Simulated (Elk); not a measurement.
```
CELL_PARAMETERS angstrom
     -1.57210     1.57210     1.57210
      1.57210    -1.57210     1.57210
      1.57210     1.57210    -1.57210
ATOMIC_POSITIONS crystal
  W  0.00000 0.00000 0.00000
```

Method: PBE, all-electron FP-LAPW, Elk's shipped species files, APW+lo basis with extra local orbitals (Elk).

The set-up and first iterations of an Elk log for W (Im-3m, 1 atom in the cell):

```
│ Elk code version 10.2.4 │

All units are atomic (Hartree, Bohr, etc.)

│ Ground-state run starting from atomic densities │

Lattice vectors :
  -2.970838441       2.970838441       2.970838441
   2.970838441      -2.970838441       2.970838441
   2.970838441       2.970838441      -2.970838441

Unit cell volume      :    104.8810667
Brillouin zone volume :    2.365061887

Muffin-tin inner radius fraction :   0.1000000000E-01

Nuclei treated as point charges

Species :    1 (W)
 parameters loaded from : W.in
 name : tungsten
 nuclear charge    :   -74.00000000
 electronic charge :    74.00000000
 atomic mass :    335119.8190
 muffin-tin radius :    2.408000000
 number of radial points in muffin-tin :    697
 atomic positions (lattice), magnetic fields (Cartesian) :
   1 :   0.00000000  0.00000000  0.00000000    0.00000000  0.00000000  0.00000000

Total number of atoms per unit cell :    1

Spin treatment :
 spin-unpolarised

   [... lines left out ...]
Maximum |G+k| for APW functions       :    3.322259136
Maximum (1/2)|G+k|²                   :    5.518702884
Maximum |G| for potential and density :    14.00000000
 potential will be trimmed for |G| > 2 gkmax
Constant for pseudocharge density :    8
Radial integration step length :    4

G-vector grid sizes :     24    24    24
Number of G-vectors :     4897

Maximum angular momentum used for
 APW functions                      :    8
 outer part of muffin-tin           :    6
 inner part of muffin-tin           :    2

Total nuclear charge    :   -74.00000000
Total core charge       :    46.00000000
Total valence charge    :    28.00000000
Total excess charge     :    0.000000000
Total electronic charge :    74.00000000

Effective Wigner radius, rₛ :   0.6968279930

Number of empty states         :    4
Total number of valence states :   18
Total number of core states    :   46

Conduction state local-orbitals added automatically
Total number of local-orbitals :  101

Exchange-correlation functional :     20     0     0
 Perdew-Burke-Ernzerhof, Phys. Rev. Lett. 77, 3865 (1996)
 gradient requirement :    1
 generalised gradient approximation (GGA)

Smearing type :    3
 Fermi-Dirac
Smearing width :   0.3674930000E-02
Effective electronic temperature (K) :    1160.451112

Mixing type :    3
 Broyden mixing, J. Phys. A: Math. Gen. 17, L317 (1984)

Kohn-Sham potential initialised from atomic data
│ Self-consistent loop started │
│ Loop number : 1 │
 total energy                :     -16166.6310086
│ Loop number : 2 │
 total energy                :     -16166.8363381
RMS change in Kohn-Sham potential (target) :   0.1580313130     (  0.3700000000E-15)
Absolute change in total energy (target)   :   0.2053294394     (  0.3700000000E-13)
│ Loop number : 3 │
 total energy                :     -16167.0137168
RMS change in Kohn-Sham potential (target) :   0.1520152409     (  0.3700000000E-15)
Absolute change in total energy (target)   :   0.2287111446     (  0.3700000000E-13)
│ Loop number : 4 │
 total energy                :     -16166.9413537
RMS change in Kohn-Sham potential (target) :   0.1249149742     (  0.3700000000E-15)
Absolute change in total energy (target)   :   0.1518540009E-01 (  0.3700000000E-13)
│ Loop number : 5 │
 total energy                :     -16166.6391938
RMS change in Kohn-Sham potential (target) :   0.5606195884E-01 (  0.3700000000E-15)
Absolute change in total energy (target)   :   0.3059561799     (  0.3700000000E-13)
│ Loop number : 6 │
 total energy                :     -16166.4414992
RMS change in Kohn-Sham potential (target) :   0.1716903647E-01 (  0.3700000000E-15)
Absolute change in total energy (target)   :   0.2741836986     (  0.3700000000E-13)
│ Loop number : 7 │
 total energy                :     -16166.3191956
RMS change in Kohn-Sham potential (target) :   0.4381320345E-03 (  0.3700000000E-15)
   [... lines left out ...]
```

Question: Will this run converge, and how will it end?

Answer: The run stopped at the limit of 200 iterations, formally unconverged, because its targets (3.7e-16 Ha for the potential, 3.7e-14 Ha for the energy) lie far below numerical noise and cannot be met. The total energy had settled long before: it is -16166.2534257 Ha at both loop 134 and loop 200, and in the last loops only its final printed digit fluctuates. The log goes on:

```
Absolute change in total energy (target)   :   0.1030712156E-06 (  0.3700000000E-13)
│ Loop number : 134 │
 total energy                :     -16166.2534257
   [... lines left out ...]
RMS change in Kohn-Sham potential (target) :   0.6244340553E-08 (  0.3700000000E-15)
Absolute change in total energy (target)   :   0.1110001904E-06 (  0.3700000000E-13)
│ Loop number : 198 │
 total energy                :     -16166.2534258
RMS change in Kohn-Sham potential (target) :   0.5961174259E-08 (  0.3700000000E-15)
Absolute change in total energy (target)   :   0.1115440682E-06 (  0.3700000000E-13)
│ Loop number : 199 │
 total energy                :     -16166.2534259
RMS change in Kohn-Sham potential (target) :   0.6264139013E-08 (  0.3700000000E-15)
Absolute change in total energy (target)   :   0.9058567230E-07 (  0.3700000000E-13)
│ Loop number : 200 │
Reached self-consistent loops maximum

Energies :
 Fermi                       :     0.578838915187
 total energy                :     -16166.2534257

Density of states at Fermi energy :    28.00596133
 (states/Hartree/unit cell)

Estimated indirect band gap :   0.4152512105E-02
 from k-point      4 to k-point     13
Estimated direct band gap   :   0.7205298119E-01
 at k-point      2

Charges :
 core                        :    46.00000000
 valence                     :    28.00000000
 interstitial                :    2.236559836
 muffin-tins (core leakage)
  species :    1 (W)
   atom    1                 :    71.76344016     (  0.2098115182E-05)
 total in muffin-tins        :    71.76344016
 total calculated charge     :    73.99758503
 total charge                :    74.00000000
 error                       :   0.2414967065E-02

│ Self-consistent loop stopped │
```

The starting cell has typed, rounded lattice constants, without a prior relaxation at this level. Its lattice was rescaled by up to half a per cent. Spin-orbit coupling is off. Values depend on the basis (sphere radii, cutoffs, local orbitals), which need not be converged.

The run was DFT, PBE, all-electron FP-LAPW, Elk's shipped species files, APW+lo basis with extra local orbitals. Main settings of its input:

- xctype = 20
- rgkmax = 8
- stype = 3
- swidth = 0.00367493 Ha
- ngridk = 7 7 7
- gmaxvr = 14 1/bohr
- nxlo = 2
- lorbcnd = true
- rmtscf = 0.86
- lmaxi = 2
- epspot = 3.7e-16 Ha
- epsengy = 3.7e-14 Ha
